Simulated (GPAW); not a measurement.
Worked example: self-consistent single point of ZnS (P6_3mc, 8 atoms in the cell) in GPAW.

Method of the run: PBEsol, GPAW PAW datasets PBEsol (made by gpaw-setup) (plane waves; GPAW).

```yaml
crystal:
  lattice:
    - [3.80819, 0.00000, 0.00000]
    - [-1.90409, 3.29799, 0.00000]
    - [0.00000, 0.00000, 12.45011]
  atoms:
    - { symbol: Zn, position: [0.66667, 0.33333, 0.74993] }
    - { symbol: Zn, position: [0.33333, 0.66667, 0.24993] }
    - { symbol: Zn, position: [0.00000, 0.00000, 0.50000] }
    - { symbol: Zn, position: [0.00000, 0.00000, 0.00000] }
    - { symbol: S, position: [0.66667, 0.33333, 0.93773] }
    - { symbol: S, position: [0.33333, 0.66667, 0.43773] }
    - { symbol: S, position: [0.00000, 0.00000, 0.68734] }
    - { symbol: S, position: [0.00000, 0.00000, 0.18734] }
```

Reference input (self-consistent single point, DFT PBE, plane waves, GPAW PAW datasets PBE (gpaw-data 1.0.1)): mode = pw; ecut = 850 eV; xc = PBE; kpts = 7 7 2; mesh shift (steps) = 0 0 0; occupations.name = fixed-uniform; nbands = -4; convergence.bands = -2; symmetry.symmorphic = false; symmetry.tolerance = 0.0005; maxiter = 150. This run's input differs from it in these lines:

```diff
@@ -19,3 +19,3 @@
 calc = GPAW(mode=PW(850),
-            xc='PBE',
+            xc='PBEsol',
             kpts={'size': (7, 7, 2), 'gamma': True},
```

Its files differ too (potentials: GPAW PAW datasets PBEsol (made by gpaw-setup)).

Log, with long lists cut:

```
     iter     time        total  log10-change:
                         energy   eigst   dens
iter:   1 --:--:--   -30.935615   +0.81
iter:   2 --:--:--   -31.281545   +0.45  -1.20
iter:   3 --:--:--   -30.788524   -0.12  -1.22
iter:   4 --:--:--   -30.652974   -0.89  -1.40
iter:   5 --:--:--   -30.719392   -1.50  -1.60
iter:   6 --:--:--   -30.645359   -1.63  -1.94
iter:   7 --:--:--   -30.656992   -2.24  -2.61
iter:   8 --:--:--   -30.645448c  -2.35  -2.50
iter:   9 --:--:--   -30.655180c  -2.51  -2.73
iter:  10 --:--:--   -30.656102c  -2.89  -2.58
iter:  11 --:--:--   -30.653917c  -3.27  -2.57
   [... lines left out ...]
iter:  15 --:--:--   -30.645450c  -3.81  -3.73
iter:  16 --:--:--   -30.645115c  -3.91  -3.59
iter:  17 --:--:--   -30.645072c  -4.35  -4.03c
iter:  18 --:--:--   -30.645090c  -4.48  -4.16c
iter:  19 --:--:--   -30.645082c  -4.78  -4.19c
iter:  20 --:--:--   -30.645101c  -4.63  -4.25c
iter:  21 --:--:--   -30.645078c  -4.87  -4.17c
   [... 14 lines left out ...]
iter:  36 --:--:--   -30.645073c  -7.12  -6.04c
iter:  37 --:--:--   -30.645073c  -7.16  -6.31c
iter:  38 --:--:--   -30.645073c  -7.34  -6.41c
iter:  39 --:--:--   -30.645073c  -7.24  -6.42c
iter:  40 --:--:--   -30.645073c  -7.47c -6.41c
Converged after 40 iterations.

Dipole moment: (0.000000, -0.000000, 7.090383) |e|*Ang

Energy contributions relative to reference atoms: (reference = -238651.779759)

Kinetic:        +34.445651
Potential:      -29.082880
External:        +0.000000
XC:             -36.286615
Entropy (-ST):   +0.000000
Local:           +0.278771
SIC:             +0.000000
--------------------------
Free energy:    -30.645073
Extrapolated:   -30.645073

Showing only first 2 kpts
 Kpt  Band  Eigenvalues  Occupancy
  0    34      3.75812    2.00000
  0    35      3.75813    2.00000
  0    36      5.80289    0.00000
  0    37      6.83963    0.00000

  1    34      3.60943    2.00000
  1    35      3.60944    2.00000
  1    36      6.67396    0.00000
  1    37      6.67397    0.00000

Fermi level: 4.78051

Gap: 2.045 eV
Transition (v -> c):
   [... lines left out ...]
  2 Zn    0.00000    0.00000    0.00765
  3 Zn    0.00000   -0.00000    0.00765
  4 S    -0.00000    0.00000   -0.01114
  5 S    -0.00000   -0.00000   -0.01114
  6 S    -0.00000   -0.00000   -0.00631
  7 S     0.00000    0.00000   -0.00631

Stress tensor:
     0.008002    -0.000000     0.000000
    -0.000000     0.008002     0.000000
     0.000000     0.000000     0.007680
Stress (GPa, Voigt): [ 1.2821  1.2821  1.2305  0.      0.     -0.    ]
```

The run converged in 40 iterations. GPAW prints stress with tension positive. Against the reference run the pressure goes from 2.42 to -1.26 GPa, the largest force moves little (0.013 to 0.011 eV/Å) and the gap on the mesh goes from 2.182 to 2.045 eV.

The starting cell comes from a database of computed structures (which also holds hypothetical and non-ambient phases and stackings), without a prior relaxation at this level. Its lattice was rescaled by a random factor within 2.5 % of one.

Cost on one core of a shared machine: roughly 3 min.
